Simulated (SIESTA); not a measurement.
Input and output of a self-consistent single point for a (101) slab of Mn3Pt (cut from a parent of space group no. 221; 8 atoms in the cell) (SIESTA).

Computed with LDA PW92, numerical atomic orbitals DZP, PseudoDojo LDA standard norm-conserving potentials (rewritten from UPF to PSML) in SIESTA 5.4.2.

```yaml
crystal:
  lattice:
    - [3.88922, 0.00000, 0.00000]
    - [0.00000, 5.50019, 0.00000]
    - [0.00000, 0.00000, 20.12510]
  atoms:
    - { symbol: Mn, position: [0.50000, 0.37500, 0.39751], spin: 4.0 }
    - { symbol: Mn, position: [0.00000, 0.12500, 0.46584], spin: 4.0 }
    - { symbol: Mn, position: [0.50000, 0.87500, 0.39751], spin: 4.0 }
    - { symbol: Mn, position: [0.50000, 0.87500, 0.53416], spin: 4.0 }
    - { symbol: Mn, position: [0.00000, 0.62500, 0.60249], spin: 4.0 }
    - { symbol: Mn, position: [0.50000, 0.37500, 0.53416], spin: 4.0 }
    - { symbol: Pt, position: [0.00000, 0.62500, 0.46584] }
    - { symbol: Pt, position: [0.00000, 0.12500, 0.60249] }
```
(The spins are starting values, not results.)

Reference input (self-consistent single point, DFT, LDA PW92, numerical atomic orbitals DZP, PseudoDojo LDA standard norm-conserving potentials (rewritten from UPF to PSML)): XC.functional = LDA; XC.authors = PW92; potentials = PseudoDojo LDA standard; PAO.BasisSize = DZP; PAO.EnergyShift = 0.01 Ry; MeshCutoff = 400 Ry; kgrid.MonkhorstPack = 6 4 1; OccupationFunction = FD; ElectronicTemperature = 0.1 eV; Spin = polarized; DM.InitSpin = [1 +4.00, 2 +4.00, 3 +4.00, 4 +4.00, 5 +4.00, 6 +4.00, 7 +0.00, 8 +0.00]; Slab.DipoleCorrection = vacuum. This run's input differs from it in these lines:

```diff
@@ -32,3 +32,3 @@
 PAO.EnergyShift              0.01 Ry
-MeshCutoff                   400 Ry
+MeshCutoff                   160 Ry
 %block kgrid.MonkhorstPack
```

Output, abridged:

```
        iscf     Eharris(eV)        E_KS(eV)     FreeEng(eV)     dDmax    Ef(eV) dHmax(eV)
   scf:    1   -24752.936492   -24820.132761   -24820.517251  1.347435 -1.676736 28.680708
     spin moment: {S} , |S| = {        0.0        0.0   20.73357 }    20.73357
Dipole moment in unit cell =      -0.0000      -0.0000     -17.7412 D
Electric field for dipole correction =     0.000000     0.000000     1.552518 eV/Ang/e
   scf:    2   -24816.080385   -24832.443485   -24832.848745  0.250839 -2.660308 24.448708
     spin moment: {S} , |S| = {        0.0        0.0   22.29907 }    22.29907
   [... lines left out ...]
Electric field for dipole correction =     0.000000     0.000000     0.037924 eV/Ang/e
   scf:   22   -24857.004065   -24857.004079   -24857.301869  0.000173 -3.437826  0.001375
     spin moment: {S} , |S| = {        0.0        0.0   24.27927 }    24.27927
Dipole moment in unit cell =      -0.0000      -0.0000      -0.4334 D
Electric field for dipole correction =     0.000000     0.000000     0.037924 eV/Ang/e
   scf:   23   -24857.004068   -24857.004074   -24857.301869  0.000048 -3.437846  0.000867
     spin moment: {S} , |S| = {        0.0        0.0   24.27931 }    24.27931
SCF Convergence by DM+H criterion
max |DM_out - DM_in|         :     0.0000479635
max |H_out - H_in|      (eV) :     0.0008665216
SCF cycle converged after 23 iterations

Using DM_out to compute the final energy and forces
Dipole moment in unit cell =      -0.0000      -0.0000      -0.4334 D
Electric field for dipole correction =     0.000000     0.000000     0.037924 eV/Ang/e

siesta: E_KS(eV) =           -24857.0041

siesta: E_KS - E_eggbox =    -24857.0041

siesta: Atomic forces (eV/Ang):
     1   -0.000000    0.163904    1.102537
     2   -0.000000   -0.000000    0.208739
     3   -0.000000   -0.163904    1.102537
     4    0.000000    0.143412    0.333162
     5   -0.000000    0.000000   -0.547106
     6    0.000000   -0.143412    0.333162
     7    0.000000   -0.000000   -0.376217
     8   -0.000000   -0.000000   -2.145061
   [... lines left out ...]
siesta: FreeEng =    -24857.301869
siesta: Cell volume =        430.504893 Ang**3
siesta:         -52.35507316        -40.46593752  kBar
   [... lines left out ...]
     4     0.049899   14.950101    3.741138  Mn
     5     0.264840   14.735160    4.303986  Mn
     6     0.049899   14.950101    3.741138  Mn
     7    -0.555223   18.555223    0.075571  Pt
     8    -0.228577   18.228577    0.334249  Pt
 Total    -0.000000               24.279308

siesta: Electric dipole (a.u.)  =   -0.000000   -0.000000   -0.170504
siesta: Electric dipole (Debye) =   -0.000000   -0.000000   -0.433378
```

The run converged in 23 iterations. Against the reference run the free energy stays essentially unchanged (within 1 meV/atom), the largest force goes from 2.112 to 2.145 eV/Å and the size of the net moment stays at 3.03 μB/atom.

The starting cell comes from a database of computed structures (which also holds hypothetical and non-ambient phases and stackings), without a prior relaxation at this level. The slab is cut from that crystal, and its faces are unrelaxed. The magnetic order is ferromagnetic, as reached from the typed start, whereas bulk Mn3Pt is an antiferromagnet with non-collinear moments at low temperature; the moments and forces here belong to the ferromagnetic state, not to the ground state of the bulk. Values carry the incompleteness of an atom-centred basis. Forces in this geometry exceed 1 eV/Å.

Cost on one core of a shared machine: roughly 50 s.
